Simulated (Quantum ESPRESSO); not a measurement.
**Convergence test for a WS₂ bilayer with vacuum along c (P-3m1, 6 atoms in the cell)**

```yaml
crystal:
  lattice:
    - [3.18321, 0.00000, 0.00000]
    - [-1.59160, 2.75674, 0.00000]
    - [0.00000, 0.00000, 23.66876]
  atoms:
    - { symbol: W, position: [0.33333, 0.66667, 0.63732] }
    - { symbol: W, position: [0.66667, 0.33333, 0.36268] }
    - { symbol: S, position: [0.33333, 0.66667, 0.29682] }
    - { symbol: S, position: [0.66667, 0.33333, 0.70318] }
    - { symbol: S, position: [0.66667, 0.33333, 0.57144] }
    - { symbol: S, position: [0.33333, 0.66667, 0.42856] }
```

Level of theory: PBEsol, PseudoDojo standard norm-conserving (PBESOL) pseudopotentials (plane waves; Quantum ESPRESSO).

The starting cell comes from a database of computed structures (which also holds hypothetical and non-ambient phases and stackings), without a prior relaxation at this level. Spin-orbit coupling is off. The pressure is averaged over the whole cell, vacuum included, so it is no bulk pressure.

Held fixed: occupations = smearing; smearing = fermi-dirac; degauss = 0.00147 Ry; potentials = {W: W.upf, S: S.upf}; K_POINTS = automatic 6 6 1 0 0 0; conv_thr = 1e-09 Ry.

ΔF is the free energy per atom less that of the last row (131 Ry).

```
ecutwfc  ΔF (meV/atom)  pressure (GPa)  largest force (eV/Å)  gap on the mesh (eV)  plane waves  iterations
-------  -------------  --------------  --------------------  --------------------  -----------  ----------
30 Ry            930.8          -12.95                 0.045                 1.454         3897          14
38 Ry                …           -6.83                 0.088                 1.451         5563          15
45 Ry             73.2           -3.54                 0.098                 1.450         7193          15
52 Ry             15.8           -2.04                 0.102                 1.451         8902          17
60 Ry              3.7           -1.55                 0.102                 1.451        11073          17
68 Ry                …           -1.50                 0.104                 1.451        13332          16
75 Ry             1.68           -1.50                 0.106                 1.451        15397          15
86 Ry             1.13           -1.50                 0.107                 1.451        18969          15
98 Ry             1.01           -1.50                 0.107                 1.451        23049          16
112 Ry            0.57           -1.51                 0.108                 1.450        28212          16
131 Ry            0.00           -1.51                 0.110                 1.450        35533          16
```

Fill in the missing entries.


- 38 Ry, ΔF (meV/atom): 270.6
- 68 Ry, ΔF (meV/atom): 2.3
